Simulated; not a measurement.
zinc blende ZnSe, (110) cell, strained to CuCl (held in plane at the lattice of CuCl): strain -5.38 and -5.39 % in plane, +4.59 % along the normal after relaxing.

```xyz
4
Lattice="3.8354 0.0000 0.0000 0.0000 5.4238 0.0000 0.0000 0.0000 4.2399" Properties=species:S:1:pos:R:3 pbc="T T T"
Zn     0.0000    -0.0548     0.0000
Se     1.9177     1.4108     0.0000
Zn     1.9177     2.6571     2.1199
Se     0.0000     4.1227     2.1199
```

Values marked by level come from PBE (plane waves to 420 eV, PAW); r2SCAN (plane waves to 500 eV, PAW); PBE with spin-orbit coupling (plane waves to 420 eV, PAW); HSE06 (plane waves to 420 eV, PAW). Geometries and values that name no level are of the first. Values not marked SOC have no spin–orbit coupling; PBE gaps are too small against experiment. Its k-point mesh 8×6×7, Fermi–Dirac width 0.01 eV. HSE06 ran on meshes of its own (5×4×5); its edges and gaps are taken over the mesh and over extra points off it, mostly where PBE has its edges.

All levels ran on one geometry.

```
level     mesh  gap (eV)  valence edge over the mean potential (eV)  conduction edge (eV)
-------  -----  --------  -----------------------------------------  --------------------
PBE      8×6×7      1.05                                       2.18                  3.23
r2SCAN   8×6×7      1.60                                       1.88                  3.48
HSE06    5×4×5         …                                          …                     …
PBE+SOC  8×6×7      0.98                                       2.25                  3.23
```

Q: Complete the blanks.

A: 
- HSE06, gap (eV): 2.14
- HSE06, valence edge over the mean potential (eV): 1.56
- HSE06, conduction edge (eV): 3.69
